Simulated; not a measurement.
**Pressure series in FeS2**

The reference is FeS2 (space group Pnnm, No. 58; a = 4.367 Å, b = 5.333 Å, c = 3.344 Å; non-magnetic).

Cell and atoms are relaxed at each pressure.

Calculations: plane-wave PAW DFT at the PBEsol level (unnamed code 420 eV), no spin-orbit coupling, earlier PAW set.

```tsv
pressure (GPa)	volume per atom (Å³/atom)
-2	13.139
-1	13.060
0	12.983
0.3	12.961
0.7	12.931
1.5	12.874
3	12.769
5	?
10	12.334
```

**Question.** Fit the third-order Birch–Murnaghan form P(V) = (3B₀/2)[(V₀/V)^(7/3) − (V₀/V)^(5/3)]·[1 + (3/4)(B₀′ − 4)((V₀/V)^(2/3) − 1)] (squares taken in P) to the rows shown and predict the withheld row.

**Answer.** Least squares on the printed values gives V₀ = 12.984 Å³/atom, B₀ = 173 GPa, B₀′ = 4.6; this predicts 12.636 Å³/atom, and the run gives 12.636 Å³/atom, in agreement.

Load acts through the strain it causes; cell and atoms are relaxed under it. Whether these cells are dynamically stable was not tested. No other phases were tried under pressure. Starting moments died away, wholly or in part, for the base; another magnetic solution may exist. The final runs are not spin-polarised.
